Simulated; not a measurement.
Terminations of the (110) surface of germanium, measured from the surface 'H on every dangling bond'. Atoms come from or go to: C: graphite, Cl: ½ Cl2(g), Ga: alpha gallium, Ge: germanium, H: ½ H2(g), N: ½ N2(g), P: black phosphorus, Sb: rhombohedral Sb, Si: silicon, Sn: beta tin. ΔE is the energy of forming the row's surface from that one (negative: more stable at these reservoirs); the vacuum level's shift is aligned on the shared bottom. No zero-point or thermal terms. These are constructed structures in small cells; real faces may alloy, dewet or reconstruct in larger ones, and not all known structures of the face are among them. Slabs of 14 Ge or substituted atoms a cell, Fermi-Dirac smearing of 0.025 eV. The two atoms in the middle of the slab were held fixed; they adjoin the third shell, so strain around a substituted atom there is only partly relaxed and its ΔE is somewhat too high. Bottom of the slabs: built like the top, H on every dangling bond, free. Relaxed from the named starts with such symmetry as they have, on meshes of like density; energies extrapolated to zero smearing; no spin-orbit coupling, no U. Spin-polarised runs, if any, are marked in brackets, and their order is one that fits the cell; the others ran without spin. Where a second, spin-polarised start was run, the lower counts. A dash marks a value that is undefined for that row (no clear gap, or no work function of a gapped slab) or was not read reliably on its mesh.

The numbers are results of PBE (plane waves to 420 eV, PAW), not measurements.

```
surface                                                                                                                        atoms added per 1x1  ΔE per 1x1 (eV)  shift of the vacuum level (eV)  work function (eV)
------------------------------------------------------------------------------------------------------------------------  ------------------------  ---------------  ------------------------------  ------------------
C on one of 2 atoms under the surface, Cl on every dangling bond (like top atoms buckled by 0.7 Å)                        +1 C, +2 Cl, -1 Ge, -2 H            -0.25                            1.88                6.29
Cl on a one-bond Ge at depth 0.0 Å, H on the other 1 dangling bonds                                                                    +1 Cl, -1 H              [?]                            1.17                   –
Sb on one of 2 atoms of the third shell, H on every dangling bond [spin start, no net moment]                                         -1 Ge, +1 Sb              [?]                           -0.25                3.53
Sn on one of 2 atoms under the surface, no caps (like top atoms buckled by 1.0 Å)                                               -1 Ge, -2 H, +1 Sn             0.86                            0.16                4.56
C on one of 2 atoms of the third shell, Cl on every dangling bond (like top atoms buckled by 0.8 Å)                       +1 C, +2 Cl, -1 Ge, -2 H             0.06                            1.77                6.21
Cl on every dangling bond                                                                                                              +2 Cl, -2 H            -2.51                            1.79                   –
P on one of 2 atoms of the third shell, H on every dangling bond [spin start, no net moment]                                           -1 Ge, +1 P             0.63                           -0.25                   –
NH2 on every dangling bond                                                                                                              +2 H, +2 N            -1.57                           -1.04                   –
Si on one of 2 atoms under the surface, H on every dangling bond                                                                      -1 Ge, +1 Si             0.06                            0.01                   –
P on one of 2 surface atoms, no caps [spin, 0.7 μB a cell]                                                                       -1 Ge, -2 H, +1 P             0.70                            0.56                4.92
Sn on one of 2 surface atoms, H on every dangling bond                                                                                -1 Ge, +1 Sn              [?]                            0.04                   –
Ga on one of 2 atoms of the third shell, no caps (like top atoms buckled by 0.8 Å) [spin start, no net moment]                  +1 Ga, -1 Ge, -2 H             1.09                            0.18                4.74
```

Task: Fill in the missing entries.

Result: 
- Cl on a one-bond Ge at depth 0.0 Å, H on the other 1 dangling bonds, ΔE per 1x1 (eV): -1.45
- Sb on one of 2 atoms of the third shell, H on every dangling bond [spin start, no net moment], ΔE per 1x1 (eV): 1.06
- Sn on one of 2 surface atoms, H on every dangling bond, ΔE per 1x1 (eV): 0.34
